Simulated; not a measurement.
Pair distribution function (B-B) of composition Si15B, cell Si60B4, first heated far above this temperature, then brought to it, at a temperature that wasn't checked against the liquidus, so perhaps supercooled [in the run: it was liquid; mean temperature 1459 K (target 1500 K); density 2.49 g/cm³; one k-point, which a denser mesh shifts by 0.0 GPa in pressure and 0.11 eV/Å in forces], from MD at 1459 K. All values below come from PBE (plane waves, PAW). Volume per atom 18.03 Å³, mean pressure -0.4 GPa. The solute's share, one atom in sixteen, is far above doping levels in devices.

(r (Å), g(r)): (0.94, 0.00); (1.02, 0.00); (1.10, 0.00); (1.18, 0.00); (1.26, 0.00); (1.34, 0.00); (1.42, 0.00); (1.50, 0.00); (1.58, 10.5); (1.66, 14.2); (1.74, 9.85); (1.82, 6.19); (1.90, 6.20); (1.98, 1.43); (2.06, 0.44); (2.14, 0.00); (2.22, 0.00); (2.30, 0.00); (2.38, 0.00); (2.46, 0.00); (2.54, 0.00); (2.62, 0.00); (2.70, 0.26); (2.78, 0.96); (2.86, 0.23); (2.94, 0.43); (3.02, 0.61); (3.10, 0.97); (3.18, 2.03); (3.26, 1.23); (3.34, 1.67); (3.42, 2.39); (3.50, 1.37); (3.58, 1.75); (3.66, 0.97); (3.74, 1.73); (3.82, 1.41); (3.90, 1.10); (3.98, 1.06); (4.06, 1.02); (4.14, 0.43); (4.22, 1.05); (4.30, 0.91); (4.38, 0.39); (4.46, 0.47); (4.54, 0.54); (4.62, 0.87); (4.70, 0.76); (4.78, 0.24); (4.86, 1.03); (4.94, 0.46); (5.02, 0.67); (5.10, 0.21); (5.18, 0.49)

Problem. Read off where the first shell ends and the number of neighbours in it.

Solution. g is nil from 2.3 to 2.6 Å, so any cut there serves; 0.5 B round each B in the shell, from n = 4πρ∫r²g(r)dr, with ρ the number density of B alone. With only four B atoms in the cell, this amounts to one B–B pair for nearly the whole run, so the height of the first peak and the 0.5 are poorly sampled and are no reliable average for the liquid.
